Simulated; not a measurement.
Time series of an NVE run of SiC (zinc blende; 3C polytype), cell Si32C32, begun in the crystal structure [in the run: it stayed crystalline; density 3.15 g/cm³, volume +2 % from the start crystal's]. Computed with PBE (plane waves, PAW). Free energies are counted from the first row's. On the run's last frame a denser k-mesh moved the forces by 0.031 eV/Å rms, the static pressure by -0.23 GPa and the free energy by -64 meV/atom, which is about how far such values are converged.

```json
[
 {"t (fs)": "0.0", "F − F0 (eV)": "0.000", "E_kin (eV)": "2.589", "P (GPa)": "0.18", "gap at the supercell's Γ (eV)": "1.17"},
 {"t (fs)": "39.0", "F − F0 (eV)": "0.231", "E_kin (eV)": "2.358", "P (GPa)": "0.10", "gap at the supercell's Γ (eV)": "1.12"},
 {"t (fs)": "78.0", "F − F0 (eV)": "-0.048", "E_kin (eV)": "2.636", "P (GPa)": "0.03", "gap at the supercell's Γ (eV)": "1.14"},
 {"t (fs)": "117.0", "F − F0 (eV)": "0.121", "E_kin (eV)": "2.468", "P (GPa)": "0.13", "gap at the supercell's Γ (eV)": "1.17"},
 {"t (fs)": "156.0", "F − F0 (eV)": "0.207", "E_kin (eV)": "2.382", "P (GPa)": "0.14", "gap at the supercell's Γ (eV)": "1.16"},
 {"t (fs)": "195.0", "F − F0 (eV)": "-0.345", "E_kin (eV)": "2.932", "P (GPa)": "0.08", "gap at the supercell's Γ (eV)": "1.16"},
 {"t (fs)": "234.0", "F − F0 (eV)": "-0.090", "E_kin (eV)": "2.677", "P (GPa)": "0.06", "gap at the supercell's Γ (eV)": "1.13"},
 {"t (fs)": "273.0", "F − F0 (eV)": "0.126", "E_kin (eV)": "2.463", "P (GPa)": "0.14", "gap at the supercell's Γ (eV)": "1.16"},
 {"t (fs)": "312.0", "F − F0 (eV)": "-0.238", "E_kin (eV)": "2.825", "P (GPa)": "0.05", "gap at the supercell's Γ (eV)": "1.13"},
 {"t (fs)": "351.0", "F − F0 (eV)": "-0.367", "E_kin (eV)": "2.953", "P (GPa)": "0.04", "gap at the supercell's Γ (eV)": "1.17"},
 {"t (fs)": "390.0", "F − F0 (eV)": "-0.173", "E_kin (eV)": "2.760", "P (GPa)": "0.09", "gap at the supercell's Γ (eV)": "1.13"},
 {"t (fs)": "429.0", "F − F0 (eV)": "-0.067", "E_kin (eV)": "2.655", "P (GPa)": "0.18", "gap at the supercell's Γ (eV)": "1.16"},
 {"t (fs)": "468.0", "F − F0 (eV)": "0.063", "E_kin (eV)": "2.525", "P (GPa)": "0.14", "gap at the supercell's Γ (eV)": "1.14"},
 {"t (fs)": "507.0", "F − F0 (eV)": "-0.114", "E_kin (eV)": "2.702", "P (GPa)": "0.05", "gap at the supercell's Γ (eV)": "1.19"},
 {"t (fs)": "546.0", "F − F0 (eV)": "-0.061", "E_kin (eV)": "2.649", "P (GPa)": "0.03", "gap at the supercell's Γ (eV)": "1.17"},
 {"t (fs)": "585.0", "F − F0 (eV)": "0.171", "E_kin (eV)": "2.418", "P (GPa)": "0.18", "gap at the supercell's Γ (eV)": "1.18"},
 {"t (fs)": "624.0", "F − F0 (eV)": "-0.193", "E_kin (eV)": "2.779", "P (GPa)": "0.08", "gap at the supercell's Γ (eV)": "1.13"},
 {"t (fs)": "663.0", "F − F0 (eV)": "-0.158", "E_kin (eV)": "2.746", "P (GPa)": "0.16", "gap at the supercell's Γ (eV)": "1.17"},
 {"t (fs)": "702.0", "F − F0 (eV)": "0.165", "E_kin (eV)": "2.423", "P (GPa)": "0.08", "gap at the supercell's Γ (eV)": "1.14"},
 {"t (fs)": "741.0", "F − F0 (eV)": "-0.001", "E_kin (eV)": "2.588", "P (GPa)": "0.00", "gap at the supercell's Γ (eV)": "1.15"},
 {"t (fs)": "780.0", "F − F0 (eV)": "-0.129", "E_kin (eV)": "2.715", "P (GPa)": "0.09", "gap at the supercell's Γ (eV)": "1.17"},
 {"t (fs)": "819.0", "F − F0 (eV)": "-0.198", "E_kin (eV)": "2.785", "P (GPa)": "0.05", "gap at the supercell's Γ (eV)": "1.14"},
 {"t (fs)": "858.0", "F − F0 (eV)": "-0.161", "E_kin (eV)": "2.748", "P (GPa)": "0.19", "gap at the supercell's Γ (eV)": "1.19"},
 {"t (fs)": "897.0", "F − F0 (eV)": "-0.016", "E_kin (eV)": "2.604", "P (GPa)": "0.09", "gap at the supercell's Γ (eV)": "1.13"},
 {"t (fs)": "936.0", "F − F0 (eV)": "-0.183", "E_kin (eV)": "2.771", "P (GPa)": "0.14", "gap at the supercell's Γ (eV)": "1.20"},
 {"t (fs)": "975.0", "F − F0 (eV)": "-0.074", "E_kin (eV)": "2.661", "P (GPa)": "-0.05", "gap at the supercell's Γ (eV)": "1.11"},
 {"t (fs)": "1014.0", "F − F0 (eV)": "-0.029", "E_kin (eV)": "2.617", "P (GPa)": "0.12", "gap at the supercell's Γ (eV)": "1.15"},
 {"t (fs)": "1053.0", "F − F0 (eV)": "0.062", "E_kin (eV)": "2.526", "P (GPa)": "0.09", "gap at the supercell's Γ (eV)": "1.12"},
 {"t (fs)": "1092.0", "F − F0 (eV)": "-0.012", "E_kin (eV)": "2.599", "P (GPa)": "0.14", "gap at the supercell's Γ (eV)": "1.19"},
 {"t (fs)": "1131.0", "F − F0 (eV)": "0.101", "E_kin (eV)": "2.487", "P (GPa)": "0.08", "gap at the supercell's Γ (eV)": "1.16"},
 {"t (fs)": "1170.0", "F − F0 (eV)": "0.111", "E_kin (eV)": "2.478", "P (GPa)": "0.10", "gap at the supercell's Γ (eV)": "1.14"},
 {"t (fs)": "1209.0", "F − F0 (eV)": "0.079", "E_kin (eV)": "2.509", "P (GPa)": "0.03", "gap at the supercell's Γ (eV)": "1.14"},
 {"t (fs)": "1248.0", "F − F0 (eV)": "0.011", "E_kin (eV)": "2.577", "P (GPa)": "0.19", "gap at the supercell's Γ (eV)": "1.14"},
 {"t (fs)": "1287.0", "F − F0 (eV)": "0.009", "E_kin (eV)": "2.579", "P (GPa)": "0.14", "gap at the supercell's Γ (eV)": "1.17"},
 {"t (fs)": "1326.0", "F − F0 (eV)": "-0.032", "E_kin (eV)": "2.620", "P (GPa)": "0.07", "gap at the supercell's Γ (eV)": "1.11"},
 {"t (fs)": "1365.0", "F − F0 (eV)": "-0.147", "E_kin (eV)": "2.735", "P (GPa)": "0.07", "gap at the supercell's Γ (eV)": "1.15"},
 {"t (fs)": "1404.0", "F − F0 (eV)": "-0.109", "E_kin (eV)": "2.696", "P (GPa)": "0.01", "gap at the supercell's Γ (eV)": "1.13"},
 {"t (fs)": "1443.0", "F − F0 (eV)": "0.026", "E_kin (eV)": "2.561", "P (GPa)": "0.18", "gap at the supercell's Γ (eV)": "1.19"},
 {"t (fs)": "1482.0", "F − F0 (eV)": "0.084", "E_kin (eV)": "2.505", "P (GPa)": "0.09", "gap at the supercell's Γ (eV)": "1.14"},
 {"t (fs)": "1521.0", "F − F0 (eV)": "-0.134", "E_kin (eV)": "2.720", "P (GPa)": "0.07", "gap at the supercell's Γ (eV)": "1.16"},
 {"t (fs)": "1560.0", "F − F0 (eV)": "-0.054", "E_kin (eV)": "2.641", "P (GPa)": "-0.02", "gap at the supercell's Γ (eV)": "1.10"},
 {"t (fs)": "1599.0", "F − F0 (eV)": "0.088", "E_kin (eV)": "2.501", "P (GPa)": "0.18", "gap at the supercell's Γ (eV)": "1.18"},
 {"t (fs)": "1638.0", "F − F0 (eV)": "0.113", "E_kin (eV)": "2.475", "P (GPa)": "0.04", "gap at the supercell's Γ (eV)": "1.13"},
 {"t (fs)": "1677.0", "F − F0 (eV)": "-0.169", "E_kin (eV)": "2.756", "P (GPa)": "0.08", "gap at the supercell's Γ (eV)": "1.21"},
 {"t (fs)": "1716.0", "F − F0 (eV)": "0.019", "E_kin (eV)": "2.568", "P (GPa)": "0.07", "gap at the supercell's Γ (eV)": "1.15"},
 {"t (fs)": "1755.0", "F − F0 (eV)": "0.078", "E_kin (eV)": "2.509", "P (GPa)": "-0.02", "gap at the supercell's Γ (eV)": "1.11"},
 {"t (fs)": "1794.0", "F − F0 (eV)": "-0.131", "E_kin (eV)": "2.718", "P (GPa)": "0.08", "gap at the supercell's Γ (eV)": "1.16"},
 {"t (fs)": "1833.0", "F − F0 (eV)": "-0.173", "E_kin (eV)": "2.760", "P (GPa)": "0.06", "gap at the supercell's Γ (eV)": "1.20"},
 {"t (fs)": "1872.0", "F − F0 (eV)": "-0.260", "E_kin (eV)": "2.846", "P (GPa)": "0.11", "gap at the supercell's Γ (eV)": "1.19"},
 {"t (fs)": "1911.0", "F − F0 (eV)": "-0.152", "E_kin (eV)": "2.739", "P (GPa)": "0.10", "gap at the supercell's Γ (eV)": "1.16"},
 {"t (fs)": "1950.0", "F − F0 (eV)": "0.024", "E_kin (eV)": "2.564", "P (GPa)": "0.00", "gap at the supercell's Γ (eV)": "1.16"},
 {"t (fs)": "1989.0", "F − F0 (eV)": "-0.138", "E_kin (eV)": "2.725", "P (GPa)": "-0.03", "gap at the supercell's Γ (eV)": "1.16"},
 {"t (fs)": "2028.0", "F − F0 (eV)": "-0.108", "E_kin (eV)": "2.695", "P (GPa)": "0.07", "gap at the supercell's Γ (eV)": "1.23"},
 {"t (fs)": "2067.0", "F − F0 (eV)": "0.093", "E_kin (eV)": "2.495", "P (GPa)": "0.22", "gap at the supercell's Γ (eV)": "1.15"},
 {"t (fs)": "2106.0", "F − F0 (eV)": "-0.089", "E_kin (eV)": "2.677", "P (GPa)": "-0.03", "gap at the supercell's Γ (eV)": "1.14"},
 {"t (fs)": "2145.0", "F − F0 (eV)": "0.009", "E_kin (eV)": "2.578", "P (GPa)": "0.13", "gap at the supercell's Γ (eV)": "1.12"},
 {"t (fs)": "2184.0", "F − F0 (eV)": "0.031", "E_kin (eV)": "2.556", "P (GPa)": "0.00", "gap at the supercell's Γ (eV)": "1.16"},
 {"t (fs)": "2223.0", "F − F0 (eV)": "-0.168", "E_kin (eV)": "2.754", "P (GPa)": "-0.11", "gap at the supercell's Γ (eV)": "1.16"},
 {"t (fs)": "2262.0", "F − F0 (eV)": "-0.075", "E_kin (eV)": "2.662", "P (GPa)": "0.12", "gap at the supercell's Γ (eV)": "1.19"},
 {"t (fs)": "2301.0", "F − F0 (eV)": "0.050", "E_kin (eV)": "2.537", "P (GPa)": "0.01", "gap at the supercell's Γ (eV)": "1.14"},
 {"t (fs)": "2340.0", "F − F0 (eV)": "-0.230", "E_kin (eV)": "2.816", "P (GPa)": "0.14", "gap at the supercell's Γ (eV)": "1.15"},
 {"t (fs)": "2379.0", "F − F0 (eV)": "0.108", "E_kin (eV)": "2.480", "P (GPa)": "-0.02", "gap at the supercell's Γ (eV)": "1.16"},
 {"t (fs)": "2418.0", "F − F0 (eV)": "0.246", "E_kin (eV)": "2.342", "P (GPa)": "0.11", "gap at the supercell's Γ (eV)": "1.15"},
 {"t (fs)": "2457.0", "F − F0 (eV)": "-0.063", "E_kin (eV)": "2.650", "P (GPa)": "-0.04", "gap at the supercell's Γ (eV)": "1.15"},
 {"t (fs)": "2496.0", "F − F0 (eV)": "-0.139", "E_kin (eV)": "2.726", "P (GPa)": "0.15", "gap at the supercell's Γ (eV)": "1.12"},
 {"t (fs)": "2535.0", "F − F0 (eV)": "-0.361", "E_kin (eV)": "2.947", "P (GPa)": "-0.04", "gap at the supercell's Γ (eV)": "1.15"},
 {"t (fs)": "2574.0", "F − F0 (eV)": "-0.065", "E_kin (eV)": "2.652", "P (GPa)": "0.01", "gap at the supercell's Γ (eV)": "1.15"},
 {"t (fs)": "2613.0", "F − F0 (eV)": "0.068", "E_kin (eV)": "2.520", "P (GPa)": "0.07", "gap at the supercell's Γ (eV)": "1.18"},
 {"t (fs)": "2652.0", "F − F0 (eV)": "-0.237", "E_kin (eV)": "2.823", "P (GPa)": "-0.06", "gap at the supercell's Γ (eV)": "1.12"},
 {"t (fs)": "2691.0", "F − F0 (eV)": "-0.025", "E_kin (eV)": "2.612", "P (GPa)": "-0.04", "gap at the supercell's Γ (eV)": "1.16"}
]
```

**Question.** Estimate the mean temperature and pressure of the run and judge its energy conservation.

**Answer.** With 3N − 3 = 189 degrees of freedom, T = 2⟨E_kin⟩/((3N − 3)k_B) = 322 K over all steps; mean pressure 0.08 ± 0.01 GPa; F + E_kin drifts by -0.01 meV/atom per ps, negligible against the kinetic energy of 41 meV/atom. The gap at the supercell's Γ point averages 1.16 eV.
